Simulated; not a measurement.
SnC (R3m), the program with PBE with spin-orbit coupling, rigid bands: Condition of this run: biaxial stress in (111) of -5 GPa (compression positive) (the target of the relaxation). band gap 0.55 eV, N_c = 4.90e17 cm⁻³ and N_v = 1.30e19 cm⁻³ at 300 K, direction-averaged conductivity masses of 0.0782 mₑ (electrons) and 0.397 mₑ (holes). Take k_BT = 0.02585 eV.

Find the intrinsic carrier density and the intrinsic Fermi level.

n_i = √(N_c N_v) exp(−E_g/2k_BT) = 2.52e18 × exp(−10.64) = 6.1e13 cm⁻³. The level lies (k_BT/2) ln(N_v/N_c) = 42 meV from mid-gap (positive towards the conduction band). Each 0.1 eV added to the gap lowers n_i by a factor of 6.9.

What built-in voltage has an abrupt junction with N_A = 1e16 and N_D = 1e17 cm⁻³, all dopants ionised?

V_bi = E_g/e − (k_BT/e) ln(N_c N_v/(N_A N_D)) = 0.55 − 0.02585 × 8.76 = 0.32 V. It follows the computed gap one for one.

What thermal injection velocity √(2k_BT/πm) limits a ballistic channel?

1.92e7 cm/s for electrons and 8.54e6 cm/s for holes, a ratio of √(m_h/m_e) = 2.25, for dilute carriers and the direction-averaged masses. Under this stress the holes are much lighter along [111] than in the (111) plane, so their velocity in a real channel depends on its direction.

Rigid, parabolic bands with the computed gap; masses take one relaxation time for all states. Geometry: cell and atoms relaxed with PBEsol.

Computed structure with no diffraction record at hand here (it may be known, metastable or hypothetical): SnC (R3m, zincblende distorted by the stress).
